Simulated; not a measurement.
The structure below was relaxed with r2SCAN+rVV10, PAW, 500 eV (no spin-orbit coupling).

```
CELL_PARAMETERS angstrom
      7.51964     0.00000     0.00000
      0.00000     4.34026     0.00000
     -2.48924     0.00000    10.40985
ATOMIC_POSITIONS crystal
  Sb 0.15440 0.75000 0.20244
  Bi 0.64296 0.25000 0.18527
  Bi 0.35704 0.75000 0.81473
  Sb 0.84560 0.25000 0.79756
  Te 0.75520 0.75000 0.99654
  Te 0.24480 0.25000 0.00346
  Te 0.95846 0.75000 0.64126
  Te 0.46983 0.25000 0.64330
  Te 0.53017 0.75000 0.35670
  Te 0.04154 0.25000 0.35874
```

Q: Find the space group and the Wyckoff positions.

A: Space group P2₁/m (No. 11); a = 7.520 Å, b = 4.340 Å, c = 10.703 Å, α = γ = 90.00°, β = 103.45°

| atom | site | symmetry | x | y | z |
|---|---|---|---|---|---|
| Sb | 2e | m | 0.1544 | 0.7500 | 0.2024 |
| Bi | 2e | m | 0.6430 | 0.2500 | 0.1853 |
| Te | 2e | m | 0.2448 | 0.2500 | 0.0035 |
| Te | 2e | m | 0.0415 | 0.2500 | 0.3587 |
| Te | 2e | m | 0.4698 | 0.2500 | 0.6433 |

Q: Describe the coordination.

A: The crystal has 10 atoms in its conventional cell. Cell: a = 7.5196 Å, b = 4.3403 Å, c = 10.7033 Å, α = γ = 90.00°, β = 103.45°. Sb is coordinated by 3 Te at 2.922–2.981 Å and 3 Te at 3.222–3.285 Å (octahedral). Bi sees 6 Te at 3.085–3.209 Å (octahedral). Te1 is coordinated by 3 Bi at 3.169–3.209 Å and 3 Sb at 3.222–3.285 Å (octahedral). Te2 is coordinated by 2 Sb at 2.981 Å and 1 Bi at 3.137 Å (trigonal pyramidal). Te3 has 1 Sb at 2.922 Å and 2 Bi at 3.085 Å (trigonal pyramidal). (Neighbours: up to the widest gap in distance over summed covalent radii, below 1.35, at either atom; cation-cation and far metal-metal contacts left out.)

Each cell is one ordered arrangement of few atoms, which overstates ordering effects compared with a random alloy. Spin-orbit coupling, missing from the scalar runs, can matter with Bi, Sb and Te. Stability against distortions was not tested. The cell was made from Bi2Te3 by this change: x(Sb) = 0.5, 10 atoms, P2_1/m.
